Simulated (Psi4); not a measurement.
Psi4 1.11, PBE0/def2-svp, scf_type pk: In(F)3 ([F][In]([F])[F]), 4 atoms. The geometry is a generated start, not checked to be a minimum at this level.

- task: energy
- method: pbe0
- basis: def2-svp
- memory: 7 GB
- e_convergence: 1e-08
- d_convergence: 1e-07
- guess: auto, which took SAD (default)
- diis_max_vecs: 10 (default)
- scf_initial_accelerator: adiis (default)
- dft_radial_points: 75 (default)
- dft_spherical_points: 302 (default)
- effective core potentials: those of the basis set, past Kr
- basis functions: 68
- grid points: 87324

```xyz
4

In    -0.0041     0.0049     0.0065
F     -1.6577    -1.0524     0.0558
F     -0.0080     1.8158    -0.7452
F      1.6699    -0.7684     0.6829
```

The reference run uses exact four-centre integrals (scf_type = pk). Single runs; times are not shown.

Measured:

```json
[
 {"setting": "scf_type = cd, cholesky_tolerance = 1e-06", "energy against the reference": "+0.018 meV/atom"},
 {"setting": "scf_type = cd, cholesky_tolerance = 0.0001 (default)", "energy against the reference": "−5.1 meV/atom"},
 {"setting": "scf_type = cd, cholesky_tolerance = 0.001", "energy against the reference": "−0.75 meV/atom"},
 {"setting": "scf_type = cd, cholesky_tolerance = 0.01", "energy against the reference": "−310 meV/atom"}
]
```

Problem. Estimate the difference from the reference for scf_type = cd, cholesky_tolerance = 1e-05.

Solution. energy against the reference: −0.061 meV/atom. Total energies are compared; such shifts often cancel in part in energy differences.
